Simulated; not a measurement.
```
CELL_PARAMETERS angstrom
      3.56355     0.00000     0.00000
     -1.78178     3.08613     0.00000
      0.00000     0.00000    23.29018
ATOMIC_POSITIONS crystal
  Pb 0.00000 0.00000 0.00063
  Pb 0.33333 0.66667 0.12563
  Pb 0.66667 0.33333 0.24980
  Pb 0.00000 0.00000 0.37492
  Pb 0.33333 0.66667 0.50008
  Pb 0.66667 0.33333 0.62520
  Pb 0.00000 0.00000 0.74937
  Pb 0.33333 0.66667 0.87437
```

The numbers are results of PBE (plane waves to 420 eV, PAW), not measurements. No spin–orbit coupling, which in a metal this heavy changes the bands and can shift the fault energy. Its k-point mesh 27×27×6, Fermi–Dirac width 0.1 eV.

Q: This stack holds a planar fault. Which, and at what energy?

A: 1 × intrinsic fault in 3C of Pb, layers hcccccch; about 50 mJ/m² each.
